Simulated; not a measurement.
A structure of hcp Ti (0 0 1) on alpha quartz (0 0 1) (film strained to the substrate, faces as cut) off equilibrium:

```
CELL_PARAMETERS angstrom
      5.02113     0.00000     0.02640
     -2.51056     4.34842    -0.03973
      2.86359    -1.97742    26.41314
ATOMIC_POSITIONS crystal
  Si 0.02272 0.52454 0.04963
  Si 0.47578 0.61814 0.19435
  Si 0.48640 0.07837 0.12370
  O  0.30368 0.44852 0.02443
  O  0.55156 0.92388 0.16760
  O  0.79273 0.22855 0.08529
  O  0.77836 0.69786 0.22314
  O  0.40214 0.33797 0.15053
  O  0.19450 0.82154 0.09212
  Si 0.92446 0.60144 0.26437
  Si 0.40819 0.71293 0.40398
  Si 0.38474 0.15334 0.33425
  O  0.18135 0.52230 0.23479
  O  0.48278 0.01624 0.37662
  O  0.66041 0.29327 0.29028
  O  0.71522 0.79311 0.43176
  O  0.31286 0.41971 0.36218
  O  0.07498 0.88327 0.30801
  Si 0.86705 0.71236 0.47411
  Si 0.28691 0.80400 0.61913
  Si 0.32327 0.26498 0.54443
  O  0.12859 0.63296 0.44733
  O  0.41723 0.11700 0.58583
  O  0.60744 0.41011 0.50202
  O  0.61989 0.90698 0.64851
  O  0.26102 0.53446 0.57332
  O  0.01614 0.00383 0.51649
  Ti 0.96680 0.93068 0.68941
  Ti 0.65423 0.27765 0.69542
  Ti 0.30068 0.59465 0.70541
  Ti 0.62653 0.70010 0.78554
  Ti 0.28110 0.03593 0.78393
  Ti 0.94365 0.35969 0.78773
  Ti 0.90725 0.08101 0.87929
  Ti 0.56626 0.42131 0.87729
  Ti 0.24691 0.76351 0.87945
  Ti 0.49733 0.76392 0.96905
  Ti 0.16449 0.09829 0.96941
  Ti 0.82644 0.43406 0.96368
```

Computed with PBE (plane waves to 420 eV, PAW). Scalar-relativistic, without spin–orbit coupling; the runs are not spin-polarised. Its k-point mesh 7×7×1, Fermi–Dirac width 0.05 eV.

Q: What forces act on the atoms (eV/Å, in the order given), and what is the pressure?

A: 
```json
[
 {"atom": "Si1", "Fx": "-0.288", "Fy": "-0.002", "Fz": "1.837"},
 {"atom": "Si2", "Fx": "0.007", "Fy": "0.134", "Fz": "-0.303"},
 {"atom": "Si3", "Fx": "-0.025", "Fy": "-0.065", "Fz": "0.061"},
 {"atom": "O4", "Fx": "0.915", "Fy": "-0.165", "Fz": "-1.304"},
 {"atom": "O5", "Fx": "0.034", "Fy": "0.014", "Fz": "0.062"},
 {"atom": "O6", "Fx": "0.005", "Fy": "0.378", "Fz": "-0.263"},
 {"atom": "O7", "Fx": "0.087", "Fy": "-0.001", "Fz": "0.230"},
 {"atom": "O8", "Fx": "-0.047", "Fy": "0.024", "Fz": "0.038"},
 {"atom": "O9", "Fx": "-0.234", "Fy": "-0.166", "Fz": "-0.262"},
 {"atom": "Si10", "Fx": "0.055", "Fy": "-0.035", "Fz": "-0.406"},
 {"atom": "Si11", "Fx": "0.051", "Fy": "0.068", "Fz": "0.226"},
 {"atom": "Si12", "Fx": "-0.032", "Fy": "-0.002", "Fz": "-0.096"},
 {"atom": "O13", "Fx": "-0.025", "Fy": "-0.021", "Fz": "0.195"},
 {"atom": "O14", "Fx": "0.006", "Fy": "0.011", "Fz": "-0.096"},
 {"atom": "O15", "Fx": "-0.026", "Fy": "-0.074", "Fz": "0.193"},
 {"atom": "O16", "Fx": "0.028", "Fy": "0.022", "Fz": "-0.113"},
 {"atom": "O17", "Fx": "-0.019", "Fy": "0.026", "Fz": "-0.023"},
 {"atom": "O18", "Fx": "0.013", "Fy": "0.063", "Fz": "0.121"},
 {"atom": "Si19", "Fx": "-0.018", "Fy": "-0.099", "Fz": "0.148"},
 {"atom": "Si20", "Fx": "0.696", "Fy": "0.171", "Fz": "-1.835"},
 {"atom": "Si21", "Fx": "-0.025", "Fy": "0.141", "Fz": "-0.241"},
 {"atom": "O22", "Fx": "0.030", "Fy": "-0.001", "Fz": "-0.139"},
 {"atom": "O23", "Fx": "0.016", "Fy": "-0.438", "Fz": "0.444"},
 {"atom": "O24", "Fx": "-0.004", "Fy": "-0.049", "Fz": "0.034"},
 {"atom": "O25", "Fx": "0.849", "Fy": "-0.387", "Fz": "0.662"},
 {"atom": "O26", "Fx": "-0.436", "Fy": "0.235", "Fz": "0.468"},
 {"atom": "O27", "Fx": "-0.007", "Fy": "0.012", "Fz": "0.050"},
 {"atom": "Ti28", "Fx": "-0.935", "Fy": "-0.150", "Fz": "0.862"},
 {"atom": "Ti29", "Fx": "-0.083", "Fy": "0.167", "Fz": "0.448"},
 {"atom": "Ti30", "Fx": "-0.174", "Fy": "0.756", "Fz": "-0.420"},
 {"atom": "Ti31", "Fx": "0.058", "Fy": "-0.074", "Fz": "-0.145"},
 {"atom": "Ti32", "Fx": "-0.146", "Fy": "-0.024", "Fz": "-0.178"},
 {"atom": "Ti33", "Fx": "-0.079", "Fy": "-0.282", "Fz": "0.183"},
 {"atom": "Ti34", "Fx": "0.022", "Fy": "-0.205", "Fz": "-0.037"},
 {"atom": "Ti35", "Fx": "-0.158", "Fy": "-0.173", "Fz": "0.303"},
 {"atom": "Ti36", "Fx": "0.024", "Fy": "-0.039", "Fz": "0.073"},
 {"atom": "Ti37", "Fx": "0.334", "Fy": "-0.038", "Fz": "0.018"},
 {"atom": "Ti38", "Fx": "0.360", "Fy": "0.031", "Fz": "0.364"},
 {"atom": "Ti39", "Fx": "-0.831", "Fy": "0.236", "Fz": "-1.159"}
]
```

Pressure: 0.08 GPa.
